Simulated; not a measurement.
A geometry from early in the relaxation of the (211) surface of NbP in its 1x1 cell (cut with top plane Nb + P, bottom plane Nb), outermost plane spacing 0.25 Å in the ideal cut.

Host crystal: NbP, a metal or without a clear band gap (PBE).

```xyz
32
Lattice="6.1852 0.0000 0.0000 -2.7166 6.9735 0.0000 0.0000 0.0000 28.0000" Properties=species:S:1:pos:R:3 pbc="T T T"
Nb     5.2800     2.0569     8.2490
P      1.2482     6.9117     8.7426
P     -0.9389     4.4533     9.1136
Nb     2.1874     1.6553     9.3621
Nb     3.4689     6.1705     9.7331
P      2.1537     4.0517    10.2267
P     -0.0333     1.5934    10.5977
Nb     0.3763     5.7689    10.8462
Nb     4.3745     3.3105    11.2173
P      3.0593     1.1918    11.7108
P     -1.8444     5.7069    12.0819
Nb     1.2818     2.9089    12.3304
Nb     5.2800     0.4505    12.7014
P      1.2482     5.3053    13.1950
P     -0.9389     2.8470    13.5660
Nb     2.1874     0.0490    13.8145
Nb     3.4689     4.5641    14.1855
P      2.1537     2.4454    14.6791
P      3.4352     6.9605    15.0501
Nb     0.3763     4.1625    15.2986
Nb     4.3745     1.7041    15.6696
P      0.3426     6.5589    16.1632
P      4.3408     4.1006    16.5342
Nb     1.2818     1.3026    16.7827
Nb     2.5634     5.8177    17.1538
P      1.2482     3.6990    17.6473
P      5.2463     1.2406    18.0184
Nb    -0.5292     5.4161    18.2669
Nb     3.4689     2.9577    18.6379
P      2.1537     0.8390    19.1315
P      3.4352     5.3542    19.5025
Nb     0.3763     2.5561    19.7510
```

Slab: 32 atoms, Nb16P16, 11.5 Å thick at the start; k 7x6x1, smearing 0.1 eV, dipole-corrected; one frame; no symmetry held; no spin, no spin-orbit, no U.

### Question
Which of the free atoms feel forces over three tenths of the largest in PBE, and what are they?

### Answer


```json
[
 {"atom": "Nb32", "Fx (eV/Å)": "0.40", "Fy": "0.04", "Fz": "-2.79"},
 {"atom": "Nb1", "Fx (eV/Å)": "-0.10", "Fy": "-0.15", "Fz": "2.65"},
 {"atom": "P2", "Fx (eV/Å)": "0.41", "Fy": "1.09", "Fz": "-0.37"},
 {"atom": "P27", "Fx (eV/Å)": "0.19", "Fy": "0.29", "Fz": "0.99"},
 {"atom": "P7", "Fx (eV/Å)": "0.20", "Fy": "-0.20", "Fz": "-0.99"},
 {"atom": "P3", "Fx (eV/Å)": "0.10", "Fy": "-0.47", "Fz": "-0.82"},
 {"atom": "P26", "Fx (eV/Å)": "-0.10", "Fy": "-0.35", "Fz": "0.78"}
]
```
